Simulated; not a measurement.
We consider TlF (Pbcm, No. 57), described by r²SCAN-D4 (plane waves, PAW).

Settings: plane-wave cutoff 560 eV, 8×6×6 k mesh (along the axes of the cell as run), Fermi–Dirac smearing 0.01 eV, scalar-relativistic PAW data made under PBE.

Cell (relaxed at this level):

```cif
data_F4Tl4
_chemical_formula_sum 'Tl4 F4'
_space_group_name_H-M_alt 'Pbcm'
_space_group_IT_number 57
_space_group_name_Hall '-P 2c 2b'
_cell_length_a 6.17264
_cell_length_b 5.62247
_cell_length_c 5.18471
_cell_angle_alpha 90.000
_cell_angle_beta 90.000
_cell_angle_gamma 90.000
loop_
_atom_site_label
_atom_site_type_symbol
_atom_site_symmetry_multiplicity
_atom_site_Wyckoff_symbol
_atom_site_fract_x
_atom_site_fract_y
_atom_site_fract_z
_atom_site_occupancy
Tl1 Tl 4 d 0.25191 0.00588 0.25000 1
F1 F 4 d 0.13848 0.57379 0.25000 1
```

Question: What does this level give for the band gap, smallest direct gap on the k points sampled and Γ–Γ gap?

Answer: 
* **band gap**: 3.47 eV
* **smallest direct gap on the k points sampled**: 3.58 eV
* **Γ–Γ gap**: 4.69 eV

Spin–orbit coupling is not included; with these elements it can move the gap by several tenths of an eV or more.

The program is an electronic-structure code.
